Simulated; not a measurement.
Step 1 of the relaxation of Ba on the Hf site + O vacancy in monoclinic HfO2, charge 0: positions (Å) and forces (eV/Å). Computed with PBE, PAW (plane waves to 420 eV). 2×2×2 shifted k-points, no spin polarisation. The relaxation began from host sites, with small random moves.

```
95
Lattice="10.3230 0.0000 0.0034 0.0000 10.4240 0.0000 -1.8001 0.0000 10.5525" Properties=species:S:1:pos:R:3:forces:R:3 pbc="T T T"
Ba     1.2359     0.1656     1.0841    0.2497    1.4154   -1.0157
Hf     0.7784     2.3862     3.7420    0.0852   -0.6938   -1.0979
Hf     3.4648     2.7788     1.5700   -0.2698   -0.1738   -0.4074
Hf     3.0251     4.9797     4.1796    0.0123    0.2602   -0.2809
O     -0.4225     0.9007     4.4755   -0.1892   -0.2263    0.5112
O      0.0363     1.6719     1.8829   -4.2182    5.4381    1.5171
O      1.4332     3.8689     5.1480    0.0770    0.2610    0.4645
O      1.8930     3.9386     2.5133   -0.0479    0.1542   -0.0836
O      2.3898     1.2338     2.8099    1.5849    1.9994    1.9168
O      2.8422     1.3048     0.0803    2.2713    3.2692   -2.8900
O      4.2301     3.5076     3.4353    0.2417   -0.1067    0.1172
O      4.6751     4.3211     0.8087    0.0676   -0.0967    0.0212
Hf     0.3436     0.2215     6.3724    0.6422   -0.1651   -0.8904
Hf    -0.1431     2.4226     9.0485    3.3201    1.0723   -0.6803
Hf     2.5683     2.8264     6.8200    0.3931   -0.2206   -0.3522
Hf     2.1315     4.9880     9.4612    0.2830    0.4825    0.3330
O     -0.8923     1.6602     7.1308   -0.0719    0.2268    1.6638
O      0.5980     3.8844    10.4324   -1.1834   -0.5792   -0.4010
O      0.9914     3.9379     7.7933   -0.7766   -0.6799    0.5713
O      1.5265     1.2415     8.0449   -1.0716    0.8171   -0.4044
O      1.9218     1.3371     5.3920   -0.1183    0.1142    0.6700
O      3.3244     3.5019     8.7078    0.1657   -0.1010   -0.0244
O      3.7828     4.3214     6.0696   -0.0608   -0.1313    0.1963
Hf     1.2363     5.4265     1.1008    0.2344    0.7421    0.3251
Hf     0.7855     7.5989     3.7459    0.2706    0.3759   -0.5929
Hf     3.4826     8.0416     1.5339   -0.7250    0.3461   -0.0406
Hf     3.0314    10.2065     4.1818   -0.5886    0.0038   -0.7739
O     -0.4213     6.1129     4.4804   -0.0687   -0.1741    0.2487
O      0.0377     6.9246     1.8464    0.1213   -0.4507   -0.0960
O      1.4453     9.0903     5.1536   -0.0983   -0.1198    0.2219
O      1.8340     9.1650     2.4941    2.3465   -3.6450    3.4604
O      2.3752     6.4826     2.7688   -0.0114   -0.2417    0.0337
O      2.8275     6.5596     0.1243   -0.2370   -0.2090   -0.0616
O      4.2297     8.7134     3.4478    0.1033   -0.1028   -0.1138
O      4.6864     9.5271     0.8045    0.2702    0.2168   -0.0925
Hf     0.3313     5.4324     6.3689    0.2440    0.3394   -0.2467
Hf    -0.1337     7.6387     8.9785    1.2919   -0.5905    1.4901
Hf     2.5699     8.0445     6.8100    0.0186   -0.1625   -0.1435
Hf     2.1609    10.1907     9.4066   -1.0696    0.0398    1.4726
O     -1.3242     6.1114     9.7533    0.0041   -0.1218   -0.1637
O     -0.8735     6.9206     7.1099   -0.3255    0.2790   -0.0863
O      0.4915     9.1194    10.4267    3.3987   -3.8915   -3.6438
O      0.9617     9.1905     7.7495    0.2102   -0.5425    0.3145
O      1.4719     6.4851     8.0432   -0.0750   -0.0671   -0.2572
O      1.9197     6.5441     5.4026    0.0084    0.0901    0.1595
O      3.3324     8.7052     8.7205    0.1880   -0.2932   -0.4015
O      3.7845     9.5249     6.0812    0.1582    0.0140    0.3092
Hf     6.3970     0.2280     1.1094   -0.4779   -0.4803    0.2044
Hf     5.9439     2.3900     3.7360    0.1167    0.0785   -0.0435
Hf     8.6489     2.7946     1.4941    0.8048    0.0459    2.0309
Hf     8.1925     4.9926     4.1859    0.0408   -0.2466   -0.6909
O      4.7360     0.8918     4.4754    0.5683    0.2404    0.2477
O      5.1911     1.7175     1.8338    0.3690   -0.1817    0.1027
O      6.6074     3.8764     5.1596   -0.0048   -0.1261    0.1321
O      7.0570     3.9508     2.5123    0.0204   -0.1390   -0.0204
O      7.5368     1.2706     2.7705   -0.1663    0.0143   -0.3086
O      8.0029     1.3314     0.0698    0.5823   -0.1290   -0.1559
O      9.3968     3.4972     3.4466   -0.5293    0.5077    0.0134
O      9.8376     4.3118     0.7973    0.1073   -0.0917   -0.3908
Hf     5.4976     0.2242     6.3689   -0.5271    0.0760   -0.6324
Hf     5.0417     2.3889     9.0195   -0.7932    0.3421   -0.2509
Hf     7.7439     2.8233     6.8179   -0.7925    0.4962   -1.1989
Hf     7.2894     4.9965     9.4596   -0.5021    0.7825    0.3884
O      3.8489     0.8863     9.7574    0.5731    0.2337   -0.0276
O      4.2969     1.7135     7.1254   -0.0567   -0.0089   -0.1123
O      5.6957     3.8741    10.4250    0.1271   -0.1512   -0.2164
O      6.1489     3.9385     7.7971    0.2288   -0.0165   -0.0105
O      6.5895     1.2668     7.9993    1.0589   -0.2325    0.7580
O      7.0908     1.3408     5.4073   -0.0493    0.0359    0.0783
O      8.4882     3.5276     8.6640    0.7839   -1.1147    0.9814
O      8.9381     4.3266     6.0820   -0.0323   -0.3551    0.2933
Hf     6.3935     5.4340     1.1097   -0.2199   -0.0339    0.1035
Hf     5.9561     7.5938     3.7391   -0.3019    0.0430   -0.3078
Hf     8.6420     8.0372     1.5352    0.4066    0.3853    0.0812
Hf     8.1937    10.1946     4.1820    0.2942    0.0536   -0.5332
O      4.7525     6.1085     4.4803   -0.0964   -0.1236    0.1197
O      5.1869     6.9242     1.8354    0.2469   -0.0779    0.0906
O      6.5986     9.0840     5.1469    0.0716    0.0365    0.4344
O      7.0537     9.1661     2.5216   -0.1407    0.0500   -0.0763
O      7.5275     6.4842     2.7646   -0.0889   -0.2700    0.1898
O      7.9855     6.5584     0.1193   -0.0586   -0.2563   -0.2315
O      9.3941     8.7070     3.4340   -0.2100    0.1067    0.3958
O      9.8054     9.5064     0.8450   -6.0944   -2.5404   -2.6719
Hf     5.4970     5.4437     6.3816   -0.1676   -0.1124   -0.3112
Hf     5.0515     7.5905     9.0093   -0.4257   -0.4159    0.3887
Hf     7.7324     8.0480     6.8216    0.1432   -0.3612   -0.6036
Hf     7.2388    10.2170     9.4246   -1.7406   -2.5881    1.5083
O      3.8386     6.1011     9.7495    0.2725    0.1544   -0.0431
O      4.2968     6.9312     7.1222    0.0360   -0.0179   -0.0865
O      5.6977     9.0753    10.4334    0.0408    0.5785   -0.9090
O      6.1497     9.1540     7.8014    0.3091    0.3418    0.3120
O      6.6363     6.4851     8.0440    0.1274    0.0007   -0.0850
O      7.0756     6.5558     5.3990    0.1725    0.2076    0.3563
O      8.4949     8.7134     8.7768   -0.8146    1.3615   -0.4501
O      8.9464     9.5325     6.0725   -0.2671   -0.2733    0.3821
```

The cell's energy here lies 7.22 eV above the relaxed end, reached after 7 steps.
